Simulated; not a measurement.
A computed series for ZnS: response to strain

Take ZnS in the zinc blende structure (space group F-43m, No. 216) as the base.

```
CELL_PARAMETERS angstrom
      0.00000     2.72172     2.72172
      2.72172     0.00000     2.72172
      2.72172     2.72172     0.00000
ATOMIC_POSITIONS crystal
  Zn 0.00000 0.00000 0.00000
  S  0.25000 0.25000 0.25000
```

Cartesian axes are those of the cell as printed.

Strains are applied to the cell and any free atomic positions relax.

Computed with PBE/PAW, no SOC.

Notes on the quantities. energy relative to the base: free energy F; pressure: mean of the normal stresses, compression positive.

```json
[
 {"case": "base", "shortest interatomic distance": "2.357 Å", "energy relative to the base": "0 meV/atom", "band gap": "2.02 eV", "pressure": "0.1 kbar"},
 {"case": "uniaxial strain ε_zz = −2.50 %", "shortest interatomic distance": "2.338 Å", "energy relative to the base": "+3.9 meV/atom", "band gap": "2.07 eV", "pressure": "18.5 kbar"},
 {"case": "uniaxial strain ε_zz = −1.50 %", "shortest interatomic distance": "(withheld)", "energy relative to the base": "(withheld)", "band gap": "(withheld)", "pressure": "(withheld)"},
 {"case": "uniaxial strain ε_zz = −1.00 %", "shortest interatomic distance": "2.349 Å", "energy relative to the base": "+0.6 meV/atom", "band gap": "2.04 eV", "pressure": "7.2 kbar"},
 {"case": "uniaxial strain ε_zz = −0.50 %", "shortest interatomic distance": "2.353 Å", "energy relative to the base": "+0.2 meV/atom", "band gap": "2.03 eV", "pressure": "3.6 kbar"},
 {"case": "uniaxial strain ε_zz = +0.50 %", "shortest interatomic distance": "2.361 Å", "energy relative to the base": "+0.1 meV/atom", "band gap": "1.99 eV", "pressure": "-3.4 kbar"},
 {"case": "uniaxial strain ε_zz = +1.00 %", "shortest interatomic distance": "2.365 Å", "energy relative to the base": "+0.6 meV/atom", "band gap": "1.96 eV", "pressure": "-6.7 kbar"},
 {"case": "uniaxial strain ε_zz = +1.50 %", "shortest interatomic distance": "2.369 Å", "energy relative to the base": "+1.3 meV/atom", "band gap": "1.93 eV", "pressure": "-10.0 kbar"},
 {"case": "uniaxial strain ε_zz = +2.00 %", "shortest interatomic distance": "2.373 Å", "energy relative to the base": "+2.4 meV/atom", "band gap": "1.91 eV", "pressure": "-13.2 kbar"},
 {"case": "uniaxial strain ε_zz = +2.50 %", "shortest interatomic distance": "2.377 Å", "energy relative to the base": "+3.7 meV/atom", "band gap": "1.88 eV", "pressure": "-16.3 kbar"}
]
```

Question: Some entries are withheld; estimate them.

Answer: 
- uniaxial strain ε_zz = −1.50 %, shortest interatomic distance: 2.345 Å
- uniaxial strain ε_zz = −1.50 %, energy relative to the base: +1.4 meV/atom
- uniaxial strain ε_zz = −1.50 %, band gap: 2.05 eV
- uniaxial strain ε_zz = −1.50 %, pressure: 10.9 kbar

No phonon test of stability was made.
